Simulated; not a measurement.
CsPbCl₃ (Pm-3m), the program with PBEsol with spin-orbit coupling, rigid bands: band gap 0.62 eV, N_c = 1.53e18 cm⁻³ and N_v = 1.29e18 cm⁻³ at 300 K, conductivity masses of 0.164 mₑ (electrons) and 0.146 mₑ (holes). Take k_BT = 0.02585 eV.

Problem. A film of it is 5 nm thick. Estimate the confinement energies in an infinite well.

Solution. ħ²π²/(2m t²) = 0.376 eV·nm²/(m/mₑ × t²) gives 91.7 meV for electrons and 103 meV for holes, so the gap would widen to about 0.81 eV. Finite barriers and nonparabolic bands lower this, and with several valleys or bands the heaviest mass along the normal sets the lowest level, not this average.

Problem. Find the intrinsic carrier density and the intrinsic Fermi level.

Solution. n_i = √(N_c N_v) exp(−E_g/2k_BT) = 1.40e18 × exp(−11.99) = 8.7e12 cm⁻³. The level lies (k_BT/2) ln(N_v/N_c) = -2 meV from mid-gap (positive towards the conduction band). Each 0.1 eV added to the gap lowers n_i by a factor of 6.9.

Problem. What thermal injection velocity √(2k_BT/πm) limits a ballistic channel?

Solution. 1.33e7 cm/s for electrons and 1.41e7 cm/s for holes, a ratio of √(m_h/m_e) = 0.944, for dilute carriers.

Rigid, parabolic bands with the computed gap; masses take one relaxation time for all states. PBEsol with spin-orbit coupling puts the gap of this wide-gap halide far too low, so the real intrinsic density is many orders of magnitude smaller, and the computed masses are likely too light.

CsPbCl3 (Pm-3m): a high-temperature phase held by its symmetry.
